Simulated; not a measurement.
By hand: surface energy of the Al(111) slab, the mean of its two faces

We look at the surface energy of the Al(111) slab, the mean of its two faces. Reaction: 18 Al (fcc) → cell A.

A: a slab of Al (fcc, Fm-3m) cut along (111), 18 atoms, hexagonal cell of 2.86 Å (7.1 Å²), symmetry P-3m1 within 0.02 Å, 39.7 Å thick under 16 Å of vacuum, in-plane vectors held at the crystal's; planes from bottom to top: Al × 18; all atoms within 0.5 Å of the crystal's sites, in a cell too small to show a reconstruction; spin state with PBE: run without spin.

The program with PAW potentials; structures come from PBE relaxations, nuclei static, no net charge. The program runs with its default PAW set. Other levels take these structures. The lattices are those relaxed with PBE, so at other levels the solids can be strained.

Total energies of the cells in eV, at zero smearing width. They compare only within one column; the weights balance every element.

| cell | atoms | weight | r2SCAN+D4 |
|---|---|---|---|
| A: Al(111) slab | 18 | +1 | -9728.46132 |
| Al (fcc) | 1 | −18 | -540.52138 |

r2SCAN+D4: (-9728.46132) − 18 × (-540.52138) = 0.9236 eV; dividing by 2 × 7.071 Å² and converting at 16.022 J/m² per eV/Å² gives 1.05 J/m².
